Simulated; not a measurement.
# Effect of tensor shear ε_xz = +0.67 % on TiO2

The parent structure is TiO2 in the rutile structure (space group P4_2/mnm, No. 136; a = 4.6434 Å, c = 2.9638 Å). Axes: x, y, z lie along a, b, c of the conventional cell.

Now apply this change: tensor shear ε_xz = +0.67 % (engineering shear γ = 0.0134); the atoms relax in the strained cell.

Calculations: plane-wave PAW DFT at the PBE level (unnamed code 420 eV), spin-orbit coupling left out. k-mesh 7×7×11 (Γ-centred); smearing 0.05 eV (Fermi–Dirac).

```json
[
 {"quantity": "volume per atom", "base": "10.65 Å³", "changed": "10.65 Å³", "shift": "0.00 Å³"},
 {"quantity": "space group", "base": "P4_2/mnm (No. 136)", "changed": "P2_1/c (No. 14)", "shift": "–"},
 {"quantity": "shortest interatomic distance", "base": "1.958 Å", "changed": "1.953 Å", "shift": "-0.005 Å"},
 {"quantity": "energy relative to the base (free energy F)", "base": "0 meV/atom", "changed": "+0.7 meV/atom", "shift": "+0.7 meV/atom"},
 {"quantity": "pressure (mean of the normal stresses, compression positive)", "base": "0.00 GPa", "changed": "0.02 GPa", "shift": "+0.015 GPa"},
 {"quantity": "band gap", "base": "1.86 eV", "changed": "1.86 eV", "shift": "0.00 eV"},
 {"quantity": "gap character", "base": "direct at Γ", "changed": "direct at Γ", "shift": "–"},
 {"quantity": "electron mass", "base": "0.58 mₑ along c, 1.2 mₑ across (at Γ)", "changed": "0.58 mₑ along z, 1.2 mₑ across (at Γ)", "shift": "–"},
 {"quantity": "valence-band top at Γ (three highest levels, from the VBM)", "base": "0.00, -0.43, -0.43 eV", "changed": "0.00, -0.42, -0.43 eV", "shift": "–"},
 {"quantity": "stress (xx, yy, zz, yz, xz, xy; compression positive)", "base": "–", "changed": "(0.02, 0.03, 0.01, 0.00, -1.55, 0.00) GPa", "shift": "–"}
]
```

Masses are band curvatures over ±0.01 Å⁻¹ around the edge. Stability against distortions was not tested. The final runs are not spin-polarised. k-point labels follow each cell's own Brillouin zone.
